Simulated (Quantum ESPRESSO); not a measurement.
**Input and output of a self-consistent single point for Hf2Si (I4/mcm, 6 atoms in the cell) (Quantum ESPRESSO)**

Computed with LDA (PW92), PseudoDojo standard norm-conserving (LDA) pseudopotentials (plane waves; Quantum ESPRESSO 7.5).

Input:

```fortran
&CONTROL
  calculation = 'scf',
  prefix = 'pwscf',
  outdir = './work',
  pseudo_dir = './',
  tprnfor = .true.,
  tstress = .true.,
/
&SYSTEM
  ibrav = 7,
  celldm(1) = 12.416165822,
  celldm(3) = 0.78856444830,
  nat = 6,
  ntyp = 2,
  ecutwfc = 60,
  occupations = 'smearing',
  smearing = 'gauss',
  degauss = 0.0073499,
/
&ELECTRONS
  conv_thr = 1.0d-9,
  mixing_beta = 0.4,
/
ATOMIC_SPECIES
Hf   178.4900  Hf.upf
Si    28.0850  Si.upf
ATOMIC_POSITIONS {crystal}
Hf   -0.500000000    0.656490000    0.843510000
Hf   -0.500000000    0.343510000    0.156490000
Hf   -0.812980000    0.156490000    0.656490000
Hf   -0.187020000    0.843510000    0.343510000
Si    0.000000000    0.750000000    0.750000000
Si    0.000000000    0.250000000    0.250000000
K_POINTS {automatic}
4 4 4  0 0 0
```

Output (repeated stretches shortened):

```
     G-vector sticks info
     --------------------
     sticks:   dense  smooth     PW     G-vecs:    dense   smooth      PW
     Sum        1865    1865    573                47313    47313    8081

     bravais-lattice index     =            7
     lattice parameter (alat)  =      12.4162  a.u.
     unit-cell volume          =     754.6919 (a.u.)^3
     number of atoms/cell      =            6
     number of atomic types    =            2
     number of electrons       =        56.00
     number of Kohn-Sham states=           34
     kinetic-energy cutoff     =      60.0000  Ry
     charge density cutoff     =     240.0000  Ry
     scf convergence threshold =      1.0E-09
     mixing beta               =       0.4000
     number of iterations used =            8  plain     mixing
     Exchange-correlation= SLA  PW   NOGX NOGC
                           (   1   4   0   0   0   0   0)

     crystal axes: (cart. coord. in units of alat)
               a(1) = (   0.500000  -0.500000   0.394282 )
               a(2) = (   0.500000   0.500000   0.394282 )
               a(3) = (  -0.500000  -0.500000   0.394282 )

     reciprocal axes: (cart. coord. in units 2 pi/alat)
               b(1) = (  1.000000 -1.000000  0.000000 )
               b(2) = (  0.000000  1.000000  1.268127 )
               b(3) = ( -1.000000  0.000000  1.268127 )

     ./Hf.upf
     Pseudo is Norm-conserving + core correction, Zval = 12.0
     Using radial grid of 1618 points,  8 beta functions with:

     ./Si.upf
     Pseudo is Norm-conserving + core correction, Zval =  4.0
     Using radial grid of 1510 points,  6 beta functions with:

     atomic species   valence    mass     pseudopotential
     Hf               12.00   178.49000     Hf( 1.00)
     Si                4.00    28.08500     Si( 1.00)

     16 Sym. Ops., with inversion, found ( 8 have fractional translation)

   Cartesian axes

     site n.     atom                  positions (alat units)
         1        Hf     tau(   1) = (  -0.3435100   0.1564900   0.3942822  )
         2        Hf     tau(   2) = (  -0.1564900   0.3435100  -0.0000000  )
         3        Hf     tau(   3) = (  -0.6564900   0.1564900   0.0000000  )
         4        Hf     tau(   4) = (   0.1564900   0.3435100   0.3942822  )
         5        Si     tau(   5) = (   0.0000000   0.0000000   0.5914233  )
         6        Si     tau(   6) = (   0.0000000   0.0000000   0.1971411  )

     number of k points=    13  Gaussian smearing, width (Ry)=  0.0073
                       cart. coord. in units 2pi/alat
        k(    1) = (   0.0000000   0.0000000   0.0000000), wk =   0.0312500
        k(    2) = (  -0.2500000   0.0000000   0.3170318), wk =   0.2500000
        k(    3) = (   0.5000000   0.0000000  -0.6340636), wk =   0.1250000
   [... 10 lines left out ...]

     Dense  grid:    47313 G-vectors     FFT dimensions: (  50,  50,  50)

     Initial potential from superposition of free atoms

     starting charge      55.9929, renormalised to      56.0000

     Self-consistent Calculation

     iteration #  1     ecut=    60.00 Ry     beta= 0.40
     Davidson diagonalization with overlap
     ethr =  1.00E-02,  avg # of iterations =  2.6

     Threshold (ethr) on eigenvalues was too large:
     Diagonalizing with lowered threshold

     Davidson diagonalization with overlap
     ethr =  2.13E-04,  avg # of iterations =  4.5

     total energy              =    -468.95142539 Ry
     estimated scf accuracy    <       0.14929329 Ry

     iteration #  2     ecut=    60.00 Ry     beta= 0.40
     Davidson diagonalization with overlap
     ethr =  2.67E-04,  avg # of iterations =  2.1

     total energy              =    -468.96392364 Ry
     estimated scf accuracy    <       0.02244543 Ry

     iteration #  3     ecut=    60.00 Ry     beta= 0.40
     Davidson diagonalization with overlap
     ethr =  4.01E-05,  avg # of iterations =  2.3

     total energy              =    -468.96579142 Ry
     estimated scf accuracy    <       0.00343594 Ry

   [... 7 blocks of this kind left out ...]

     iteration # 11     ecut=    60.00 Ry     beta= 0.40
     Davidson diagonalization with overlap
     ethr =  3.98E-12,  avg # of iterations =  3.8

     total energy              =    -468.96636530 Ry
     estimated scf accuracy    <          1.1E-09 Ry

     iteration # 12     ecut=    60.00 Ry     beta= 0.40
     Davidson diagonalization with overlap
     ethr =  1.98E-12,  avg # of iterations =  4.0

     End of self-consistent calculation

          k = 0.0000 0.0000 0.0000 (  5929 PWs)   bands (ev):

   -47.7890 -47.7559 -47.7176 -47.7176 -16.6815 -16.6743 -16.5545 -16.5545
   -16.5224 -16.5224 -16.4290 -16.4063 -16.3926 -16.0944 -16.0792 -16.0792
     3.0887   7.6208   9.7328  10.0014  10.4532  10.4532  12.2665  12.2665
    12.3783  12.3783  12.6390  12.7350  15.5479  15.6352  15.6635  16.0797
    16.0797  16.1931

          k =-0.2500 0.0000 0.3170 (  5942 PWs)   bands (ev):

   -47.7791 -47.7551 -47.7232 -47.7227 -16.7329 -16.6997 -16.6096 -16.5506
   -16.4500 -16.4391 -16.4346 -16.3918 -16.2839 -16.2166 -16.0999 -16.0878
     3.6610   6.6503   9.4418  10.1000  10.8489  11.3512  11.4274  11.8373
    12.1536  12.6706  12.8203  13.4454  14.5158  14.8008  15.2386  16.1964
    16.3571  16.8833

   [... 11 blocks of this kind left out ...]

     the Fermi energy is    13.5543 ev

!    total energy              =    -468.96636530 Ry
     estimated scf accuracy    <          3.2E-10 Ry
     smearing contrib. (-TS)   =      -0.00111342 Ry
     internal energy E=F+TS    =    -468.96525188 Ry

     The total energy is F=E-TS. E is the sum of the following terms:
     one-electron contribution =     -81.19393844 Ry
     hartree contribution      =      61.36857760 Ry
     xc contribution           =    -119.55258483 Ry
     ewald contribution        =    -329.58730621 Ry

     convergence has been achieved in  12 iterations

     Forces acting on atoms (cartesian axes, Ry/au):

     atom    1 type  1   force =     0.00181788    0.00181788    0.00000000
     atom    2 type  1   force =    -0.00181788   -0.00181788    0.00000000
     atom    3 type  1   force =    -0.00181788    0.00181788    0.00000000
     atom    4 type  1   force =     0.00181788   -0.00181788    0.00000000
     atom    5 type  2   force =     0.00000000   -0.00000000   -0.00000000
     atom    6 type  2   force =    -0.00000000    0.00000000    0.00000000

     Total force =     0.005142     Total SCF correction =     0.000031

          total   stress  (Ry/bohr**3)                   (kbar)     P=      -84.47
  -0.00061123  -0.00000000  -0.00000000          -89.92       -0.00       -0.00
  -0.00000000  -0.00061123   0.00000000           -0.00      -89.92        0.00
  -0.00000000   0.00000000  -0.00050024           -0.00        0.00      -73.59

   JOB DONE.
```

The run converged in 12 iterations.

The starting cell comes from a database of computed structures (which also holds hypothetical and non-ambient phases and stackings), without a prior relaxation at this level. Its lattice was rescaled by up to half a per cent. With a pressure of about -8 GPa the cell is away from its equilibrium volume at this level.

Cost on one core of a shared machine: roughly 60 s.
